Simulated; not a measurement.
The parent structure is Al$_{2}$CdS$_{4}$ (space group I-4, No. 82; a = 5.521 Å, c = 10.154 Å).

Structures relaxed with Kohn–Sham DFT with the PBEsol functional, run with PAW and 420 eV plane waves, scalar-relativistic without spin-orbit coupling.

Base:

Simulated powder pattern, Co Kα, λ = 1.79026 Å (kinematic, ideal powder, no thermal factors, no anomalous dispersion; the 10 strongest lines at most, above 2 %, up to 2θ = 90°):

| 2θ (°) | I/Imax (%) | hkl |
|---|---|---|
| 20.31 | 17 | (002) |
| 21.27 | 43 | (101) |
| 26.51 | 27 | (110) |
| 33.62 | 100 | (112) |
| 36.14 | 20 | (103) |
| 43.32 | 19 | (202) |
| 43.81 | 23 | (121) |
| 54.59 | 23 | (220) |
| 57.25 | 39 | (204) |
| 65.66 | 26 | (132) |

After one change:

Simulated powder pattern, Co Kα, λ = 1.79026 Å (kinematic, ideal powder, no thermal factors, no anomalous dispersion; the 10 strongest lines at most, above 2 %, up to 2θ = 90°):

| 2θ (°) | I/Imax (%) |
|---|---|
| 20.78 | 14 |
| 21.76 | 42 |
| 27.13 | 27 |
| 34.42 | 100 |
| 37.01 | 20 |
| 44.37 | 21 |
| 44.87 | 23 |
| 55.95 | 22 |
| 58.69 | 37 |
| 67.37 | 26 |

Task: Which change produced these results?
(A) isotropic strain −1.50 %
(B) isotropic strain −0.75 %
(C) isotropic strain −2.25 %

Result: C, isotropic strain −2.25 %. Its volume per atom is 20.65 Å³ against 22.11 Å³, and its space group is I-4 (No. 82).

Stability against distortions was not tested.
